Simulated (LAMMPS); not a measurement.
Symmetric tilt boundaries about [001] in Al (fcc) at 0 K, each the lowest of many starting structures.

Model: classical force field (static), pair style eam/alloy, file NiAlH_jea.eam.alloy (LAMMPS).

```json
[
 {"rotation (°)": "7.63", "energy": "0.194 J/m²", "Σ": "113", "excess volume": "0.36 Å", "plane": "(15 1 0)"},
 {"rotation (°)": "8.17", "energy": "0.193 J/m²", "Σ": "197", "excess volume": "0.38 Å", "plane": "(14 1 0)"},
 {"rotation (°)": "11.4", "energy": "0.209 J/m²", "Σ": "101", "excess volume": "0.45 Å", "plane": "(10 1 0)"},
 {"rotation (°)": "12.7", "energy": "0.218 J/m²", "Σ": "41", "excess volume": "0.44 Å", "plane": "(910)"},
 {"rotation (°)": "14.3", "energy": "0.234 J/m²", "Σ": "65", "excess volume": "0.53 Å", "plane": "(810)"},
 {"rotation (°)": "15.2", "energy": "0.238 J/m²", "Σ": "229", "excess volume": "0.52 Å", "plane": "(15 2 0)"},
 {"rotation (°)": "16.3", "energy": "0.238 J/m²", "Σ": "25", "excess volume": "0.51 Å", "plane": "(710)"},
 {"rotation (°)": "18.9", "energy": "0.241 J/m²", "Σ": "37", "excess volume": "0.52 Å", "plane": "(610)"},
 {"rotation (°)": "22.6", "energy": "0.236 J/m²", "Σ": "13", "excess volume": "0.52 Å", "plane": "(510)"},
 {"rotation (°)": "24.2", "energy": "0.259 J/m²", "Σ": "205", "excess volume": "0.51 Å", "plane": "(14 3 0)"},
 {"rotation (°)": "25.1", "energy": "0.249 J/m²", "Σ": "85", "excess volume": "0.52 Å", "plane": "(920)"},
 {"rotation (°)": "26", "energy": "0.264 J/m²", "Σ": "89", "excess volume": "0.51 Å", "plane": "(13 3 0)"},
 {"rotation (°)": "28.1", "energy": "0.236 J/m²", "Σ": "17", "excess volume": "0.56 Å", "plane": "(410)"},
 {"rotation (°)": "31.9", "energy": "0.238 J/m²", "Σ": "53", "excess volume": "0.51 Å", "plane": "(720)"},
 {"rotation (°)": "34.2", "energy": "0.245 J/m²", "Σ": "185", "excess volume": "0.50 Å", "plane": "(13 4 0)"},
 {"rotation (°)": "36.9", "energy": "0.220 J/m²", "Σ": "5", "excess volume": "0.42 Å", "plane": "(310)"},
 {"rotation (°)": "40", "energy": "0.254 J/m²", "Σ": "137", "excess volume": "0.52 Å", "plane": "(11 4 0)"},
 {"rotation (°)": "41.1", "energy": "0.259 J/m²", "Σ": "73", "excess volume": "0.56 Å", "plane": "(830)"},
 {"rotation (°)": "42.1", "energy": "0.260 J/m²", "Σ": "97", "excess volume": "0.53 Å", "plane": "(13 5 0)"},
 {"rotation (°)": "43.6", "energy": "0.257 J/m²", "Σ": "29", "excess volume": "0.54 Å", "plane": "(520)"},
 {"rotation (°)": "45.2", "energy": "0.251 J/m²", "Σ": "169", "excess volume": "0.54 Å", "plane": "(12 5 0)"},
 {"rotation (°)": "46.4", "energy": "0.248 J/m²", "Σ": "29", "excess volume": "0.53 Å", "plane": "(730)"},
 {"rotation (°)": "47.9", "energy": "0.252 J/m²", "Σ": "97", "excess volume": "0.54 Å", "plane": "(940)"},
 {"rotation (°)": "48.9", "energy": "0.253 J/m²", "Σ": "73", "excess volume": "0.55 Å", "plane": "(11 5 0)"},
 {"rotation (°)": "53.1", "energy": "0.241 J/m²", "Σ": "5", "excess volume": "0.51 Å", "plane": "(210)"},
 {"rotation (°)": "56.6", "energy": "0.269 J/m²", "Σ": "109", "excess volume": "0.51 Å", "plane": "(13 7 0)"}
]
```

Caution: the potential EAM-type NiAlH_jea.eam.alloy is made for Ni, Ni3Al and hydrogen in them. For pure Al its boundary energies lie well below those of density-functional theory.

Caution (rows 8.17; 11.4; 12.7; 18.9; 22.6; 25.1; 28.1; 31.9; 34.2): the lowest energy was reached by under three starts, so a lower structure may have been missed.

Caution (rows 14.3; 15.2; 16.3; 24.2; 26, at least): the cell was only one lattice constant deep along [001], against two in the other rows up to 36.9. Structures with a doubled period were out of reach, so these energies may be too high, and small ups and downs between neighbouring angles may come from the search.
